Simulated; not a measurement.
**A computed series for MgBr2: element substitutions**

Start from MgBr2 in the CdI2 type structure (space group P-3m1, No. 164; a = 3.7673 Å, c = 6.0589 Å; a model cell; layered, stacked along the Cartesian z axis).

Each row replaces one element on all its sites; cell and atoms are relaxed.

Computed with DFT with PBEsol-D3(BJ), PAW potentials and a 420 eV plane-wave cutoff, scalar-relativistic without spin-orbit coupling.

```json
[
 {"change": "base", "band gap": "4.26 eV", "lattice parameter a": "3.767 Å", "c/a ratio": "1.608", "gap character": "direct at Γ"},
 {"change": "Br → C", "band gap": "?", "lattice parameter a": "?", "c/a ratio": "?", "gap character": "?"},
 {"change": "Mg → Si", "band gap": "1.42 eV", "lattice parameter a": "3.845 Å", "c/a ratio": "1.576", "gap character": "direct at A"},
 {"change": "Mg → Be", "band gap": "4.16 eV", "lattice parameter a": "3.422 Å", "c/a ratio": "1.721", "gap character": "indirect, Γ–M (29 % along) → L–M (33 % along)"}
]
```

Q: Some entries are withheld; estimate them.

A: 
- Br → C, band gap: 0.19 eV
- Br → C, lattice parameter a: 2.621 Å
- Br → C, c/a ratio: 1.545
- Br → C, gap character: indirect, A → k = (0, 0.429, 0) in the run's primitive reciprocal basis

MgC2 keeps the space group but not the CdI2 type's bonding: in the relaxation the C atoms joined across the gap between the layers into buckled sheets, each C with three C neighbours at 1.59 Å, hence the short a.

Whether these cells are dynamically stable was not tested. As relaxed here, MgC2, SiBr2 and BeBr2 are hypothetical phases, not in the database extracts checked. The D3 term's C6 switches between coordination references near this geometry, which can add small steps to energies. A zero or small gap of MgC2 can be the functional's error rather than a property of the material.
